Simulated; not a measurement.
Starting geometry of a relaxation of a model of amorphous Al₂₈O₄₁F₂, as a machine-learned potential (CHGNet) left it. It is a model cell: composition and starting density were chosen by hand, and all elements were melted together.

```
Al28F2O41
1.0
    9.19891     0.00000     0.00000
    0.00000     9.19891     0.00000
    0.00000     0.00000     9.19891
Al O F
28 41 2
Cartesian
  8.42206   7.71126   1.01518
  1.88044   0.94049   2.96762
  3.71453   6.50478   3.50896
  6.10952   1.15054   7.04537
  2.02715   3.58736   6.53398
  6.49738   3.20838   2.64875
  1.85345   2.23542   0.73389
  1.49895   8.36884   5.14922
  0.04394   3.31874   4.25904
  2.57470   8.04678   0.93628
  8.13165   7.97834   7.01603
  0.38670   5.57349   8.49362
  5.01328   4.82209   5.87719
  0.13423   1.55793   7.13528
  4.90979   1.00233   3.85211
  8.00238   0.33689   3.07659
  3.12877   3.65484   3.49859
  7.67235   4.02671   6.78493
  7.48143   6.02639   4.05355
  7.95398   1.78113   0.35733
  4.64797   3.25553   8.23985
  5.76782   7.81863   5.75388
  3.32313   4.99433   0.59787
  6.65041   5.17589   0.62424
  5.86816   7.73924   2.28530
  1.07772   6.01707   2.73186
  3.07065   7.03758   7.26223
  3.15411   0.57168   7.37738
  2.74051   5.12381   2.31540
  4.57490   1.43647   7.95652
  5.00016   4.82160   0.05263
  5.66556   0.56491   5.38011
  7.96524   2.31348   3.32239
  2.03804   7.04395   3.94519
  3.04685   8.57125   6.09092
  4.82576   2.72128   3.26691
  2.34805   5.97753   8.69886
  7.68502   1.36081   7.86835
  3.07062   8.37754   8.49154
  1.76377   2.67711   2.51047
  3.13589   3.25683   0.18297
  8.65284   2.73369   5.88405
  3.68679   4.03793   6.87651
  0.64202   4.47899   7.14642
  0.25883   9.06974   6.43964
  4.02084   7.38952   1.85648
  6.43595   8.51885   7.31429
  6.04805   3.18822   7.02949
  4.67112   6.51103   6.55060
  2.21814   0.56366   1.26777
  6.71106   2.88743   0.91288
  0.37622   2.27286   9.03325
  8.30936   0.30561   1.28006
  9.10231   5.09887   3.76749
  6.70196   4.97812   2.51996
  7.53475   7.20022   5.51110
  4.03742   4.95085   4.38470
  6.69921   7.00966   0.83120
  6.78771   4.80944   5.32571
  8.89080   7.27326   8.47697
  3.24985   0.56535   3.87666
  1.94376   1.84959   7.06927
  5.34861   7.20451   3.99876
  6.11005   0.29209   2.72934
  7.86554   7.56327   2.92893
  0.52496   0.24350   3.84187
  7.74300   4.90402   8.39450
  1.82596   3.42752   4.77666
  0.99845   7.36659   1.53373
  1.50089   6.76099   6.40053
  0.37859   5.02984   1.05157
```

These are PBE, scalar-relativistic without spin-orbit coupling (plane waves to 420 eV, PAW) values and carry that method's errors. Sampling: the zone centre alone; Fermi-Dirac width 0.02 eV; no spin polarisation. The cell is held.

Neighbours within Al-Al 2.66 Å, Al-O 2.50 Å, Al-F 2.14 Å, O-O 1.58 Å, O-F 1.48 Å, F-F 1.37 Å count as bonded. Two cations that share two anions don't count as bonded, nor two that share one unless they lie closer than Al-Al 2.59 Å.

Q: What does the relaxation do?

A: The energy falls by 1 meV/atom in 6 steps, and the largest force component goes from 0.29 to 0.029 eV/Å. The calculation finished and met its thresholds. Stress components of up to 4.1 GPa stay. Mean coordination at one set of cut-offs (metal atoms count anions alone where O, N, F or Cl are present): Al 4.64 to 4.68, O 3.07 to 3.10, F 2.00 to 2.00.

Q: Which 12 atoms move most, and how (Å, apart from the cell's own change and a common shift)?

A: 
| atom | dx | dy | dz |
|---|---|---|---|
| O37 | 0.01 | 0.09 | 0.07 |
| Al10 | 0.00 | -0.08 | -0.07 |
| O48 | -0.03 | 0.07 | -0.01 |
| Al2 | 0.00 | -0.08 | -0.03 |
| O39 | 0.07 | 0.02 | -0.02 |
| O50 | -0.03 | -0.06 | -0.05 |
| O61 | 0.04 | -0.02 | -0.06 |
| O44 | 0.05 | 0.02 | 0.05 |
| O51 | 0.03 | 0.06 | 0.02 |
| Al8 | -0.04 | -0.04 | 0.04 |
| O38 | -0.04 | 0.05 | 0.00 |
| O40 | -0.01 | -0.06 | -0.01 |
